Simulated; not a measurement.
**SrHfO3 under a change: pressure 0.7 GPa**

Take SrHfO₃ (space group I4/mcm, No. 140; a = 5.7143 Å, c = 8.2713 Å; a cell from a computed database, its experimental status unchecked) as the base.

One thing is altered: cell and atoms relaxed at a pressure of 0.7 GPa.

Method: PBEsol (PAW, no spin-orbit coupling). Settings: 8×8×8 k-points, 0.05 eV Fermi–Dirac smearing.

* **Density**: 7.76 g/cm³ (base 7.72 g/cm³)
* **Lattice parameter a**: 5.705 Å (base 5.714 Å)
* **Enthalpy H = E + PV relative to the base's energy**: +0.06 eV/atom
* **Band gap**: 4.09 eV (base 4.09 eV)
* **Gap character**: direct at Γ (base direct at Γ)
* **Width of the top valence band**: 0.44 eV (base 0.43 eV)

With Hf present, leaving out spin-orbit coupling can change the band edges. Load acts through the strain it causes; cell and atoms are relaxed under it. No phonon test of stability was made.
